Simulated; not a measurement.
The reference is KZnF$_{3}$ in the cubic perovskite structure (space group Pm-3m, No. 221).

```yaml
crystal:
  lattice:
    - [4.12746, 0.00000, 0.00000]
    - [0.00000, 4.12746, 0.00000]
    - [0.00000, 0.00000, 4.12746]
  atoms:
    - { symbol: K, position: [0.00000, 0.00000, 0.00000] }
    - { symbol: Zn, position: [0.50000, 0.50000, 0.50000] }
    - { symbol: F, position: [0.50000, 0.00000, 0.50000] }
    - { symbol: F, position: [0.00000, 0.50000, 0.50000] }
    - { symbol: F, position: [0.50000, 0.50000, 0.00000] }
```

Cartesian axes are those of the cell as printed.

All numbers come from DFT with PBE, PAW potentials and a 420 eV plane-wave cutoff, spin-orbit coupling left out.

For the base:

| Property | Result |
|---|---|
| Pressure | 0.01 GPa |
| Band gap | 3.71 eV |
| Smallest direct gap | 5.22 eV |

It is then changed as follows: compressive biaxial strain of 0.50 % in the plane normal to [111], as in epitaxy on a mismatched substrate; the out-of-plane cell vector and the atoms relax.

### Question
How does this affect the out-of-plane strain, pressure, band gap and smallest direct gap?

### Answer
The out-of-plane strain amounts to +0.44 %; the pressure (mean of the normal stresses, compression positive) goes up by 0.40 GPa, from 0.01 GPa to 0.41 GPa; the band gap goes up by 0.014 eV to 3.73 eV; the smallest direct gap goes up by 0.033 eV, from 5.22 eV to 5.26 eV.

No phonon test of stability was made. Many cubic perovskites are stable only at high temperature; tilts and polar distortions were not tested.
